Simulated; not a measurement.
A structure of antimonene on antimonene on antimonene on antimonene on antimonene (facing atoms over hollows or bridges; antimonene a predicted or substrate-bound sheet, here free) off equilibrium:

```xyz
10
Lattice="4.0691 0.0000 0.0000 -2.0345 3.5239 0.0000 0.0000 0.0000 39.6000" Properties=species:S:1:pos:R:3 pbc="T T T"
Sb     0.0000     2.3493     9.0000
Sb     2.0345     1.1746    10.6400
Sb     0.0000     2.3493    13.9900
Sb     2.0345     1.1746    15.6300
Sb     0.0000     2.3493    18.9800
Sb     2.0345     1.1746    20.6200
Sb     0.0000     2.3493    23.9700
Sb     2.0345     1.1746    25.6100
Sb     0.0000     2.3493    28.9600
Sb     2.0345     1.1746    30.6000
```

Method: PBE+D3(BJ) (plane waves to 420 eV, PAW). Scalar-relativistic, without spin–orbit coupling. Its k-point mesh 9×9×1, Fermi–Dirac width 0.01 eV. A dipole correction is on.

Question: What forces act on the atoms (eV/Å, in the order given)?

Answer: 
```json
[
 {"atom": "Sb1", "Fx": "0.000", "Fy": "0.000", "Fz": "-0.064"},
 {"atom": "Sb2", "Fx": "0.000", "Fy": "0.000", "Fz": "0.238"},
 {"atom": "Sb3", "Fx": "0.000", "Fy": "0.000", "Fz": "-0.176"},
 {"atom": "Sb4", "Fx": "0.000", "Fy": "0.000", "Fz": "0.220"},
 {"atom": "Sb5", "Fx": "0.000", "Fy": "0.000", "Fz": "-0.199"},
 {"atom": "Sb6", "Fx": "0.000", "Fy": "0.000", "Fz": "0.199"},
 {"atom": "Sb7", "Fx": "0.000", "Fy": "0.000", "Fz": "-0.220"},
 {"atom": "Sb8", "Fx": "0.000", "Fy": "0.000", "Fz": "0.176"},
 {"atom": "Sb9", "Fx": "0.000", "Fy": "0.000", "Fz": "-0.238"},
 {"atom": "Sb10", "Fx": "0.000", "Fy": "0.000", "Fz": "0.064"}
]
```
